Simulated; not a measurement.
## CaSi2 (0 0 1) on silicon (1 1 1) (film strained to the substrate, faces as cut)

A periodic stack without vacuum, CaSi2 (0 0 1) on silicon (1 1 1) (film strained to the substrate, faces as cut): substrate slab Si10, film Ca6Si12, surface cells [[0, -1], [1, -1]] and [[0, 1], [-1, 0]], film strained by -0.3 and -0.3 %, faces Si/Si and Si/Si as cut (like faces can put a slab off its formula).

The start was prepared with a machine-learned potential, and the result is one local minimum, with the in-plane cell held and forces under 0.04 eV/Å; the film can end far from its bulk form.

Levels used, each named beside its values: PBE (plane waves to 420 eV, PAW); r2SCAN (plane waves to 500 eV, PAW). Geometries and values that name no level are of the first. Scalar-relativistic, without spin–orbit coupling; the runs are not spin-polarised; PBE gaps are too small against experiment. Its k-point mesh 9×9×1, Fermi–Dirac width 0.05 eV.

- interface area: 13.0 Å²
- period: 46.48 Å
- gaps between the outermost planes at the two interfaces: 0.85 and 0.91 Å
- Si–Si contacts across the interfaces within 1.22 times the sum of covalent radii: 6, mean 2.40 Å
- Ca–Si contacts across the interfaces within 1.22 times the sum of covalent radii: 1, mean 3.08 Å
- hole barrier (PBE, at the middle of a substrate layer that carries a field): 0.49 eV
- electron barrier (PBE, at the middle of a substrate layer that carries a field): 0.11 eV
- hole barrier (r2SCAN on the PBE geometry, at the middle of a substrate layer that carries a field): 0.64 eV
- electron barrier (r2SCAN on the PBE geometry, at the middle of a substrate layer that carries a field): 0.15 eV
- slope of the mean potential energy in the substrate: -1.3 MV/cm × e

```yaml
crystal:
  lattice:
    - [3.86793, -0.00007, -0.05121]
    - [1.93395, 3.34966, 0.03276]
    - [-3.25817, -0.79880, 46.51625]
  atoms:
    - { symbol: Si, position: [0.38359, 0.39286, 0.01501] }
    - { symbol: Si, position: [0.43739, 0.39038, 0.06621] }
    - { symbol: Si, position: [0.78812, 0.72321, 0.08303] }
    - { symbol: Si, position: [0.84051, 0.72192, 0.13397] }
    - { symbol: Si, position: [0.19137, 0.05479, 0.15091] }
    - { symbol: Si, position: [0.24294, 0.05392, 0.20187] }
    - { symbol: Si, position: [0.59372, 0.38692, 0.21884] }
    - { symbol: Si, position: [0.64590, 0.38597, 0.26983] }
    - { symbol: Si, position: [0.99630, 0.71916, 0.28661] }
    - { symbol: Si, position: [0.04753, 0.71955, 0.33757] }
    - { symbol: Ca, position: [0.31548, 0.39408, 0.94875] }
    - { symbol: Ca, position: [0.86731, 0.06322, 0.83562] }
    - { symbol: Si, position: [0.69674, 0.72684, 0.99550] }
    - { symbol: Si, position: [0.49099, 0.73006, 0.79224] }
    - { symbol: Si, position: [0.93479, 0.06211, 0.90261] }
    - { symbol: Si, position: [0.24686, 0.39589, 0.88172] }
    - { symbol: Ca, position: [0.22038, 0.72321, 0.51375] }
    - { symbol: Ca, position: [0.77699, 0.38707, 0.40074] }
    - { symbol: Si, position: [0.59529, 0.05816, 0.55719] }
    - { symbol: Si, position: [0.39916, 0.05303, 0.35591] }
    - { symbol: Si, position: [0.84244, 0.38855, 0.46771] }
    - { symbol: Si, position: [0.15536, 0.72136, 0.44680] }
    - { symbol: Ca, position: [0.76411, 0.06280, 0.73117] }
    - { symbol: Ca, position: [0.32030, 0.72729, 0.61828] }
    - { symbol: Si, position: [0.14045, 0.39650, 0.77471] }
    - { symbol: Si, position: [0.94529, 0.39229, 0.57472] }
    - { symbol: Si, position: [0.38511, 0.72908, 0.68516] }
    - { symbol: Si, position: [0.69839, 0.06182, 0.66429] }
```
